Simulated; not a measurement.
Start of a relaxation of zinc blende AlSb, (111) cell, strained to InP (held in plane at the lattice of InP):

```
CELL_PARAMETERS angstrom
      4.21436     0.00000     0.00000
     -2.10718     3.64974     0.00000
      0.00000     0.00000    11.11803
ATOMIC_POSITIONS crystal
  Al 0.00000 0.00000 0.00000
  Sb 0.00000 0.00000 0.25000
  Al 0.33333 0.66667 0.33333
  Sb 0.33333 0.66667 0.58333
  Al 0.66667 0.33333 0.66667
  Sb 0.66667 0.33333 0.91667
```

Level of theory: PBE (plane waves to 420 eV, PAW). Spin–orbit coupling is left out. Its k-point mesh 9×9×3, Fermi–Dirac width 0.01 eV.

Held fixed: cell quantities a, b, angles; free forces relaxed under 0.01 eV/Å.

Problem. What does it relax into, and how much energy is released?

Solution. The energy falls by 0.080 eV, and the end has space group R3m, which the start had and the run cannot lower.

```
CELL_PARAMETERS angstrom
      4.21436     0.00000     0.00000
     -2.10718     3.64974     0.00000
      0.00000     0.00000    11.03318
ATOMIC_POSITIONS crystal
  Al 0.00000 0.00000 0.00342
  Sb 0.00000 0.00000 0.24658
  Al 0.33333 0.66667 0.33676
  Sb 0.33333 0.66667 0.57991
  Al 0.66667 0.33333 0.67009
  Sb 0.66667 0.33333 0.91324
```
